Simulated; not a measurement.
Base system: BeSe in the zinc blende structure (space group F-43m, No. 216; a = 5.178 Å). Axes: x, y, z lie along the cube axes.

Calculations: PBE, PAW, 420 eV (no SOC).

For the base:

- Electron mass: 0.90 mₑ along k, 0.27 mₑ across (at X)
- Smallest direct gap: 4.22 eV

It is then changed as follows: tensile biaxial strain of 1.50 % in the plane normal to [001], as in epitaxy on a mismatched substrate; the out-of-plane cell vector and the atoms relax.

### Question
Estimate the effect on the electron mass and smallest direct gap.

### Answer
The electron mass becomes 0.88 mₑ along k, 0.28 mₑ across (at X) (base: 0.90 mₑ along k, 0.27 mₑ across (at X)); the smallest direct gap decreases by 0.22 eV (4.22 eV → 4.00 eV).

Masses are band curvatures over ±0.01 Å⁻¹ around the edge. Along k means along the line from Γ to the band edge. No phonon test of stability was made.
